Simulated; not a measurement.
ZnS (P3m1, No. 156, 20 atoms in the cell; start mp-557308; another space group than a measured phase of this formula) was calculated with PBEsol (plane waves, PAW).

Settings: plane-wave cutoff 520 eV, 12×12×2 k mesh (along the axes of the cell as run), Fermi–Dirac smearing 0.01 eV, scalar-relativistic PAW data made under PBE.

Cell (relaxed with PBEsol):

```
CELL_PARAMETERS angstrom
      3.78632     0.00000     0.00000
     -1.89316     3.27905     0.00000
      0.00000     0.00000    30.94657
ATOMIC_POSITIONS crystal
  Zn 0.00000 0.00000 0.59991
  Zn 0.66667 0.33333 0.20012
  Zn 0.66667 0.33333 0.79993
  Zn 0.33333 0.66667 0.69985
  Zn 0.00000 0.00000 0.30006
  Zn 0.00000 0.00000 0.00009
  Zn 0.33333 0.66667 0.90004
  Zn 0.66667 0.33333 0.49996
  Zn 0.33333 0.66667 0.10020
  Zn 0.33333 0.66667 0.40001
  S  0.00000 0.00000 0.07517
  S  0.00000 0.00000 0.67485
  S  0.33333 0.66667 0.97495
  S  0.33333 0.66667 0.47496
  S  0.66667 0.33333 0.57491
  S  0.33333 0.66667 0.77479
  S  0.66667 0.33333 0.27506
  S  0.33333 0.66667 0.17512
  S  0.00000 0.00000 0.37501
  S  0.66667 0.33333 0.87501
```

Q: What does this level give for the band gap?

A: 
- band gap: 2.10 eV (direct)

The computed numbers hold no vibrational or temperature effects.

Cost on a shared machine: around 10 core-minutes (rough).

A start named mp-… is a Materials Project structure, which need not be a measured phase.
